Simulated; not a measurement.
The starting structures come from a database of crystals and need not be the phases stable at ambient conditions.

 Where the default PAW files enter, the runs use the earlier of the program's two default sets.

Consider the following.

```
CELL_PARAMETERS angstrom
      3.94353     0.00000     0.00000
      0.01334     7.53935     0.00000
      0.00000     0.00000     7.78109
ATOMIC_POSITIONS crystal
  W  0.05397 0.25478 0.28424
  W  0.94603 0.74522 0.71576
  W  0.94603 0.24522 0.78424
  W  0.05397 0.75478 0.21576
  O  0.00108 0.75073 0.98661
  O  0.99892 0.24927 0.01339
  O  0.99892 0.74927 0.48661
  O  0.00108 0.25073 0.51339
  O  0.99877 0.49843 0.74960
  O  0.00123 0.50157 0.25040
  O  0.00123 0.00157 0.24960
  O  0.99877 0.99843 0.75040
  O  0.49373 0.74928 0.73014
  O  0.50627 0.25072 0.26986
  O  0.50627 0.75072 0.23014
  O  0.49373 0.24928 0.76986
```

Space group of this cell: P2_1/c. The cell is taken as given; by PBEsol its mean pressure is -7.3 GPa.

The numbers are results of PBEsol (plane waves, PAW), not measurements.

The current runs along the normal of the first two printed vectors; no spin-orbit coupling. Scaled by the factor s: both lengths across the current (ions clamped). Meshes 8×4×4 and 8×4 across the current in all rows.

```
s     mean pressure (GPa)  band gap (eV)
----  -------------------  -------------
0.98                  1.7           1.50
1.00                 -7.3           1.40
1.02                -14.4              ?
```

Take the slope of the band gap against ln s from the two given rows, extrapolate to s = 1.02, and say what the run there gives.

Slope = (1.50 − 1.40) / ln 0.98 = -4.95 eV. The line gives 1.40 + (-4.95) × ln 1.02 = 1.30 eV. The run gives 1.31 eV, on the line to within the rounding of the gaps.
